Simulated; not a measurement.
## One system, several functionals: Li2O (antifluorite), {100} plane, cut in the gap of 1.16 Å between LiLi and O layers, slip along 1/2<110>

Plane waves (420 eV; r2SCAN 500 eV), PAW. Every level runs on PBE's geometry and lattice, references too; where a level's own lattice differs, its energies carry a bias. One fault in a tilted cell, atoms relaxed along the normal alone, height held. The relaxation kept the symmetry of its start, so a lower minimum of less symmetry isn't excluded. Γ-centred 8×8×2 mesh, Fermi-Dirac smearing of 0.05 eV. No spin-orbit coupling.

```json
[
 {"level": "LDA", "highest fault energy of the shifts 1/6, 1/3, 1/2 and 2/3 (J/m²)": "1.32", "pressure of the bulk reference at PBE's lattice (GPa)": "(withheld)", "cost of a single point against PBEsol's (rough)": "1"},
 {"level": "PBEsol", "highest fault energy of the shifts 1/6, 1/3, 1/2 and 2/3 (J/m²)": "1.35", "pressure of the bulk reference at PBE's lattice (GPa)": "(withheld)", "cost of a single point against PBEsol's (rough)": "1"},
 {"level": "PBE", "highest fault energy of the shifts 1/6, 1/3, 1/2 and 2/3 (J/m²)": "1.41", "pressure of the bulk reference at PBE's lattice (GPa)": "0.0", "cost of a single point against PBEsol's (rough)": "like PBEsol"},
 {"level": "r2SCAN", "highest fault energy of the shifts 1/6, 1/3, 1/2 and 2/3 (J/m²)": "1.46", "pressure of the bulk reference at PBE's lattice (GPa)": "(withheld)", "cost of a single point against PBEsol's (rough)": "2"}
]
```

Problem. What belongs in the gaps?

Solution. 
- LDA, pressure of the bulk reference at PBE's lattice (GPa): -6.9
- PBEsol, pressure of the bulk reference at PBE's lattice (GPa): -2.4
- r2SCAN, pressure of the bulk reference at PBE's lattice (GPa): -2.8
